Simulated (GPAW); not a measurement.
GPAW run on Sr3SbN (Pm-3m, 5 atoms in the cell): self-consistent single point.

Method of the run: LDA (Perdew-Wang 92), GPAW PAW datasets LDA (gpaw-data 1.0.1) (plane waves; GPAW).

```yaml
crystal:
  lattice:
    - [5.19497, 0.00000, 0.00000]
    - [0.00000, 5.19497, 0.00000]
    - [0.00000, 0.00000, 5.19497]
  atoms:
    - { symbol: Sr, position: [0.00000, 0.50000, 0.50000] }
    - { symbol: Sr, position: [0.50000, 0.00000, 0.50000] }
    - { symbol: Sr, position: [0.50000, 0.50000, 0.00000] }
    - { symbol: Sb, position: [0.00000, 0.00000, 0.00000] }
    - { symbol: N, position: [0.50000, 0.50000, 0.50000] }
```

Reference input (self-consistent single point, DFT PBEsol, plane waves, GPAW PAW datasets PBEsol (made by gpaw-setup)): mode = pw; ecut = 900 eV; xc = PBEsol; kpts = 5 5 5; mesh shift (steps) = 0 0 0; occupations.name = fermi-dirac; occupations.width = 0.02 eV; nbands = -4; convergence.density = 1e-05 e/electron; convergence.bands = -2; symmetry.symmorphic = false; symmetry.tolerance = 0.0005. This run's input differs from it in these lines:

```diff
@@ -16,3 +16,3 @@
 calc = GPAW(mode={'name': 'pw', 'ecut': 900},
-            xc='PBEsol',
+            xc='LDA',
             kpts=(5, 5, 5),
```

Its files differ too (potentials: GPAW PAW datasets LDA (gpaw-data 1.0.1)).

Log, with long lists cut:

```
     iter     time        total  log10-change:
                         energy   eigst   dens
iter:   1 --:--:--   -29.184352   +0.78
iter:   2 --:--:--   -27.939847   +0.36  -1.08
iter:   3 --:--:--   -25.505890   +0.13  -1.15
iter:   4 --:--:--   -25.468408   -0.29  -1.38
iter:   5 --:--:--   -25.523666   -1.01  -1.43
iter:   6 --:--:--   -25.357861   -0.92  -1.68
iter:   7 --:--:--   -25.422203   -1.22  -1.98
iter:   8 --:--:--   -25.330637   -0.83  -1.88
iter:   9 --:--:--   -25.288987   -1.78  -2.11
iter:  10 --:--:--   -25.293869   -2.15  -2.85
iter:  11 --:--:--   -25.293962c  -2.25  -2.61
   [... lines left out ...]
iter:  27 --:--:--   -25.288911c  -4.57  -4.51
iter:  28 --:--:--   -25.288911c  -4.72  -4.99
iter:  29 --:--:--   -25.288911c  -4.96  -5.29c
iter:  30 --:--:--   -25.288911c  -5.24  -5.30c
iter:  31 --:--:--   -25.288911c  -5.49  -5.34c
iter:  32 --:--:--   -25.288911c  -5.64  -5.36c
iter:  33 --:--:--   -25.288911c  -5.59  -5.36c
   [... 9 lines left out ...]
iter:  43 --:--:--   -25.288911c  -6.91  -6.76c
iter:  44 --:--:--   -25.288911c  -7.12  -6.88c
iter:  45 --:--:--   -25.288911c  -7.22  -7.41c
iter:  46 --:--:--   -25.288911c  -7.24  -7.57c
iter:  47 --:--:--   -25.288911c  -7.42c -7.64c
Converged after 47 iterations.

Dipole moment: (0.000000, -0.000000, 0.000000) |e|*Ang

Energy contributions relative to reference atoms: (reference = -436793.515940)

Kinetic:         +7.052961
Potential:       -0.719024
External:        +0.000000
XC:             -31.136562
Entropy (-ST):   -0.000013
Local:           -0.486279
SIC:             +0.000000
--------------------------
Free energy:    -25.288917
Extrapolated:   -25.288911

Showing only first 2 kpts
 Kpt  Band  Eigenvalues  Occupancy
  0    23      5.65897    1.99828
  0    24      5.65897    1.99828
  0    25      5.93310    0.00258
  0    26      5.93310    0.00258

  1    23      5.34958    2.00000
  1    24      5.34958    2.00000
  1    25      6.24741    0.00000
  1    26      6.50485    0.00000

Fermi level: 5.80009

Gap: 0.274 eV
Transition (v -> c):
   [... lines left out ...]
Energy (eV): -25.288911

Forces in eV/Ang:
  0 Sr    0.00000   -0.00000   -0.00000
  1 Sr   -0.00000    0.00000   -0.00000
  2 Sr   -0.00000   -0.00000    0.00000
  3 Sb    0.00000    0.00000    0.00000
  4 N     0.00000    0.00000    0.00000

Stress tensor:
     0.019812     0.000000     0.000000
     0.000000     0.019812     0.000000
     0.000000     0.000000     0.019812
Stress (GPa, Voigt): [3.1742 3.1742 3.1742 0.     0.     0.    ]
```

The run converged in 47 iterations. GPAW prints stress with tension positive. Against the reference run the gap on the mesh moves little (0.276 to 0.274 eV).

At such cutoffs GPAW's stress carries a finite-basis (Pulay) error, which enters relaxed cells too; its log prints stress with tension positive.

The starting cell comes from a database of computed structures (which also holds hypothetical and non-ambient phases and stackings), without a prior relaxation at this level. Spin-orbit coupling is off.

Cost on one core of a shared machine: roughly 70 s.
